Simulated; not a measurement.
We look at the formation energy of InP (zinc blende, F-43m) from the elements. Reaction: P (black phosphorus) + In (I4/mmm) → InP (zinc blende). The sign is products less reactants. The value is per atom of the solid.

InP (zinc blende, F-43m), 2 atoms in the cell, k-point mesh 10×10×10 on the run's own vectors.
Space group F-43m (No. 216); a = 5.894 Å, b = 5.894 Å, c = 5.894 Å, α = 90.00°, β = 90.00°, γ = 90.00°

| atom | site | symmetry | x | y | z |
|---|---|---|---|---|---|
| In | 4a | -43m | 0.0000 | 0.0000 | 0.0000 |
| P | 4d | -43m | 0.7500 | 0.7500 | 0.7500 |
(The calculation used a cell of 2 atoms; values per cell refer to that cell.)

P (black phosphorus, Cmce), 4 atoms in the cell, k-point mesh 10×8×10 on the run's own vectors. Conventional cell: a = 3.323 Å, b = 10.194 Å, c = 4.161 Å, α = β = γ = 90.00°.

In (I4/mmm), 1 atom in the cell, k-point mesh 24×24×24 on the run's own vectors. Conventional cell: a = b = 3.374 Å, c = 4.582 Å, α = β = γ = 90.00°. This relaxed cell is compressed along c relative to fcc (c/a below √2), whereas real indium is stretched along c (c/a above √2).

All numbers come from an electronic-structure code, plane waves with PAW, the program's default PAW set, cutoff 420 eV, 500 eV for r2SCAN. The structures are at rest with PBE+D3(BJ); other levels are single points on them. HSE06 runs on coarser k-point meshes, mended by the PBE difference between the two meshes. Some cells are metallic or hold partly filled levels, where a hybrid on a coarse mesh is less sure. Neutral cells; Fermi-Dirac smearing of at most 0.10 eV in the solids, energies taken to zero width. The lattices are those relaxed with PBE+D3(BJ), so at other levels the solids can be strained, which adds to the spread. A dispersion term (D3(BJ), or D4 for r2SCAN) was computed beside these levels and is taken off wherever the name lacks it. No zero-point or thermal terms. Spin-orbit coupling is left out.

Problem. Estimate the value that PBE+D3(BJ) returns for this input.

Solution. -0.20 eV/atom, for P (black phosphorus) + In (I4/mmm) → InP (zinc blende).

Problem. What do the other levels give, and how wide is the spread?

Solution. 
| Level | value (eV/atom) | less PBE+D3(BJ) |
|---|---|---|
| PBE | -0.26 | -0.06 |
| r2SCAN+D4 | -0.38 | -0.18 |
| HSE06 | -0.36 | -0.16 |

The levels span 0.18 eV/atom, from r2SCAN+D4 (-0.38) to PBE+D3(BJ) (-0.20).
